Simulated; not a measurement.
The reference is Al in the fcc (Cu type) structure (space group Fm-3m, No. 225; a = 3.992 Å).

Structures relaxed with r2SCAN, without spin-orbit coupling.

Base:

Simulated powder pattern, Cu Kα1, λ = 1.54056 Å (kinematic, ideal powder, no thermal factors, no anomalous dispersion; the 8 strongest lines at most, above 2 %, up to 2θ = 90°):

```tsv
2θ (°)	I/Imax (%)	hkl
39.05	100	(111)
45.40	48	(200)
66.15	30	(220)
79.58	35	(311)
83.89	10	(222)
```

Modification: a fraction x = 0.25 of the Al sites is given to Cr, ordered in a cell of 4 atoms (starting symmetry Pmmm) and fully relaxed with spin polarisation, from parallel moments on Cr.

Starting cell:

```xyz
4
Lattice="0.0000 -1.9503 -1.9503 -3.9005 0.0000 0.0000 0.0000 3.9005 -3.9005" Properties=species:S:1:pos:R:3 pbc="T T T"
Al     0.0000     0.0000     0.0000
Al    -1.9503     1.9503    -3.9005
Cr     0.0000     0.0000    -3.9005
Al    -1.9503     0.0000    -1.9503
```

Question: Where do the lines fall after the change?

Answer: 
Simulated powder pattern, Cu Kα1, λ = 1.54056 Å (kinematic, ideal powder, no thermal factors, no anomalous dispersion; the 8 strongest lines at most, above 2 %, up to 2θ = 90°):

```csv
2θ (°),I/Imax (%),hkl
16.43,22,(001)
38.82,100,(110)
41.03,84,(012)
45.71,61,(102)
47.91,26,(020)
68.37,34,(122)
78.45,22,(212)
82.76,19,(114)
```

The indices refer to each structure's own conventional cell; one index is shown for lines that coincide. The space group is now Pmmm (No. 47).

The relaxed cell is ferromagnetic, with about 2.7 μB on each Cr. No non-magnetic or antiferromagnetic state was compared, and the real material's state can differ. Each cell is one ordered arrangement of few atoms, which overstates ordering effects compared with a random alloy. Whether these cells are dynamically stable was not tested.
